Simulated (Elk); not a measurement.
**Several settings converged on TiC (I4mm, 2 atoms in the cell)**

```xyz
2
Lattice="0.0000 2.1585 2.1585 2.1585 0.0000 2.1585 2.1585 2.1585 0.0000" Properties=species:S:1:pos:R:3 pbc="T T T"
Ti     0.0000     0.0000     0.0500
C      2.1585     2.1585     2.1585
```

Base method: PBE, all-electron FP-LAPW, Elk's shipped species files, default APW+lo basis in Elk.

Base settings: xctype = 20; swidth = 0.00367493 Ha; ngridk = 5 5 5; rmtscf = 0.89; maxscl = 100.

**The setting gmaxvr**

The mesh stays at the base's, so the ladder's end is converged at best in this setting alone.

Only quantities that move along the ladder and can be compared are tabulated.

| gmaxvr | free energy less the last step's (meV/atom) |
|---|---|
| 8 1/bohr | -6.20 |
| 10 1/bohr | -1.12 |
| 12 1/bohr | -0.89 |
| 14 1/bohr | -0.85 |
| 16 1/bohr | -0.51 |
| 20 1/bohr | -0.23 |
| 24 1/bohr | 0.00 |

Coarsest gmaxvr that holds the free energy within 5 meV/atom of the last step, with all finer ones: 10 1/bohr; the step before is off by 6.2 meV/atom.

**The setting lmaxo**

The mesh stays at the base's, so the ladder's end is converged at best in this setting alone.

Only quantities that move along the ladder and can be compared are tabulated.

```tsv
lmaxo	free energy less the last step's (meV/atom)
3	35.35
4	4.23
5	3.54
7	-0.25
8	0.00
```

Coarsest lmaxo that holds the free energy within 2 meV/atom of the last step, with all finer ones: 7; the step before is off by 3.5 meV/atom.

On the base run: the starting cell has typed, rounded lattice constants, without a prior relaxation at this level. Its lattice was rescaled by up to half a per cent. One atom was moved a little off its site on purpose. Spin polarisation is off. Values depend on the basis (sphere radii, cutoffs, local orbitals), which need not be converged. Without a gap this mesh is coarse (it stands for a supercell whose shortest vector is 15 Å).
